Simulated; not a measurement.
Consider BeTe in the zinc blende structure (space group F-43m, No. 216; a = 5.6635 Å). Axes: x, y, z lie along the cube axes.

All numbers come from DFT with PBE, PAW potentials and a 420 eV plane-wave cutoff, no spin-orbit coupling.

Base values:

The band gap comes out as 2.03 eV.

Now apply this change: tensor shear ε_xy = +0.29 % (engineering shear γ = 0.0058), atoms relaxed at fixed cell.

Problem. What does the calculation give for the band gap after the change?

Solution. The band gap decreases by 0.024 eV (2.03 eV → 2.00 eV).

Spin-orbit coupling, missing from the scalar runs, can matter with Te. The cells carry an imposed strain or load. Stability against distortions was not tested.
